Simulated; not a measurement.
Results of r²SCAN0 (PAW) for BeCl2 (Ibam, No. 72).

Run with plane-wave cutoff 520 eV, 6×6×6 k mesh, Fermi–Dirac smearing 0.01 eV, scalar-relativistic PAW data made under PBE.

The cell is the one relaxed with PBEsol. Conventional cell: a = 5.6686 Å, b = 10.5376 Å, c = 5.1971 Å, α = 90.00°, β = 90.00°, γ = 90.00°.

```xyz
6
Lattice="-2.8343 5.2688 2.5985 2.8343 -5.2688 2.5985 2.8343 5.2688 -2.5985" Properties=species:S:1:pos:R:3 pbc="T T T"
Be     0.0000     0.0000     1.2993
Be     0.0000     0.0000     3.8978
Cl     1.7395     6.3654     0.0000
Cl     1.0948    -1.0966     2.5985
Cl     1.7395     4.1722     2.5985
Cl     1.0948     1.0966     0.0000
```

Task: List the 20 lowest band energies at Γ above −25 eV (eV, relative to the valence band maximum), grouping those that round alike.

Result: At Γ: -15.85, -14.92, -14.67, -14.66, -4.00, -3.85, -3.59, -2.39, -2.24, -1.83, -1.73, -1.55, -0.63, -0.43, -0.42, -0.19, 8.90, 9.39, 10.74, 11.39.

Note: the cell is over a tenth larger than the published one (another phase or state, or a fault of the published cell, is possible); the run warned that its exchange threshold was loose for the stress; the cell has widely spaced layers and the level no dispersion term, so their spacing and the moduli can rest on weak binding.
